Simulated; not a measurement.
Bader charge (e) of the atoms of the slab's upper half, from the top down, for a constructed model of the (111) surface of fcc Ir, a layer of Al in place of the third plane (bottom of the slab: a bare face, its two planes held).

Method: PBE (plane waves to 420 eV, PAW).

Model: 6-atom slab, 10.9 Å thick at the start with caps and adatoms (thin: gaps and levels are the slab's own), 16x16x1 mesh, Fermi-Dirac 0.1 eV, dipole correction, 2 atoms held, the rest relaxed; start symmetry kept, larger cells not searched; no spin, no spin-orbit, no U. In PBE it lies 0.66 eV a 1x1 cell over the lowest computed structure of the same composition (a layer of Al in place of the second plane).

### Question
The atoms and their depths (Å) are Ir6 0.00, Ir5 2.23, Al4 4.30. Give the Bader charge (e) of each.

### Answer
Ir6 -0.06, Ir5 -0.97, Al4 2.05.
